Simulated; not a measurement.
This concerns the formation energy of AlAs (zinc blende, F-43m) from the elements. Reaction: As (R-3m) + Al (fcc) → AlAs (zinc blende). A negative value means that the right-hand side lies lower. The value is per atom of the solid.

AlAs (zinc blende, F-43m), 2 atoms in the cell. Conventional cell: a = b = c = 5.6644 Å, α = β = γ = 90.00°.

Method: PAW, neutral cells at 0 K with nuclei at rest, on structures from PBE+D3(BJ). The program runs with its PAW set soft_1. Other levels take these structures. HSE06 runs on coarser k-point meshes, mended by the PBE difference between the two meshes. Some cells are metallic or hold partly filled levels, where a hybrid on a coarse mesh is less sure. The lattices are those relaxed with PBE+D3(BJ), so at other levels the solids can be strained, which adds to the spread. A dispersion term (D3(BJ), or D4 for r2SCAN) was computed beside these levels and is taken off wherever the name lacks it.

Measured enthalpy at 298 K, from tabulated formation enthalpies: -0.61 eV/atom (as tabulated in Zhang and co-workers, 2018, doi:10.1038/s41524-018-0065-z). It holds thermal and zero-point parts that the computed values lack, which would shift all levels alike, taken here as about 0.04 eV/atom at most.

Q: How far does each level (PBE, LDA, PBEsol, RPBE, r2SCAN, HSE06) fall from the measured value, and which comes closest?

A: 
```
Method  computed (eV/atom)  computed less measured
------  ------------------  ----------------------
r2SCAN               -0.64                   -0.03
HSE06                -0.64                   -0.03
RPBE                 -0.52                    0.09
PBE                  -0.49                    0.12
LDA                  -0.47                    0.14
PBEsol               -0.44                    0.17
```

r2SCAN comes closest as the numbers stand, but a common shift within 0.04 eV/atom could hand that to HSE06 or RPBE; PBEsol misses by 0.17 eV/atom.
